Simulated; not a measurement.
Input:

End structure of a constructed model of the (100) surface of alpha tin, top plane replaced by B dimers, 2x1 (bottom of the slab: dihydride, held):

```yaml
crystal:
  lattice:
    - [9.41436, 0.00000, 0.00000]
    - [0.00000, 4.70718, 0.00000]
    - [0.00000, 0.00000, 28.50000]
  atoms:
    - { symbol: Sn, position: [0.25000, 0.00000, 0.32793] }
    - { symbol: Sn, position: [0.75000, 0.00000, 0.32793] }
    - { symbol: Sn, position: [0.25000, 0.50000, 0.38632] }
    - { symbol: Sn, position: [0.75000, 0.50000, 0.38632] }
    - { symbol: Sn, position: [0.99680, 0.50000, 0.44410] }
    - { symbol: Sn, position: [0.50319, 0.50000, 0.44402] }
    - { symbol: Sn, position: [0.98396, 0.00000, 0.50321] }
    - { symbol: Sn, position: [0.51680, 0.00000, 0.50306] }
    - { symbol: Sn, position: [0.25062, 0.00000, 0.55037] }
    - { symbol: Sn, position: [0.75005, 0.00000, 0.57033] }
    - { symbol: Sn, position: [0.24921, 0.50000, 0.60785] }
    - { symbol: Sn, position: [0.74828, 0.50000, 0.63272] }
    - { symbol: Sn, position: [0.03741, 0.50000, 0.68161] }
    - { symbol: Sn, position: [0.45962, 0.50000, 0.68234] }
    - { symbol: B, position: [0.15762, 0.00000, 0.68286] }
    - { symbol: B, position: [0.33619, 0.00000, 0.68184] }
    - { symbol: H, position: [0.39362, 0.00000, 0.28839] }
    - { symbol: H, position: [0.10638, 0.00000, 0.28839] }
    - { symbol: H, position: [0.89362, 0.00000, 0.28839] }
    - { symbol: H, position: [0.60638, 0.00000, 0.28839] }
```

Slab: 20 atoms, 12.1 Å thick at the start with caps and adatoms (thin: gaps and levels are the slab's own); k 3x6x1, smearing 0.025 eV, dipole-corrected; single point; on the structure that PBE left under its start's symmetry; no spin (no spin-polarised run to compare, though such a face may carry moments), no spin-orbit, no U. The slab shows no gap on its mesh. It is one candidate, not shown to be the stable structure of the face.

### Question
What work function of the top face does r2SCAN, at the PBE geometry give?

### Answer
4.84 eV
